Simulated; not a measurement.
Base system: CaTiO3 in the cubic perovskite structure (space group Pm-3m, No. 221; a = 3.8414 Å; a model cell).

Structures relaxed with plane-wave PAW DFT at the PBEsol level (unnamed code 420 eV), no spin-orbit coupling, earlier PAW set.

Base:

Simulated powder pattern, Cu Kα, λ = 1.54184 Å (kinematic, ideal powder, no thermal factors, no anomalous dispersion; the 14 strongest lines at most, above 2 %, up to 2θ = 90°):

| 2θ (°) | I/Imax (%) | hkl |
|---|---|---|
| 23.15 | 13 | (100) |
| 32.98 | 100 | (110) |
| 40.68 | 13 | (111) |
| 47.33 | 58 | (200) |
| 53.33 | 3.5 | (210) |
| 58.89 | 34 | (211) |
| 69.17 | 30 | (220) |
| 78.78 | 14 | (310) |
| 83.46 | 2.2 | (311) |
| 88.09 | 9.6 | (222) |

One thing is altered: every Ca is replaced by Sr; the structure is relaxed again.

Question: Where do the lines fall after the change?

Answer: 
Simulated powder pattern, Cu Kα, λ = 1.54184 Å (kinematic, ideal powder, no thermal factors, no anomalous dispersion; the 14 strongest lines at most, above 2 %, up to 2θ = 90°):

| 2θ (°) | I/Imax (%) | hkl |
|---|---|---|
| 22.85 | 3.9 | (100) |
| 32.54 | 100 | (110) |
| 40.14 | 21 | (111) |
| 46.68 | 41 | (200) |
| 52.59 | 2.9 | (210) |
| 58.06 | 37 | (211) |
| 68.16 | 23 | (220) |
| 77.58 | 16 | (310) |
| 82.15 | 6.3 | (311) |
| 86.67 | 7.7 | (222) |

The indices refer to each structure's own conventional cell; one index is shown for lines that coincide.

Whether these cells are dynamically stable was not tested. All final runs are without spin polarisation. Many cubic perovskites are stable only at high temperature; tilts and polar distortions were not tested.
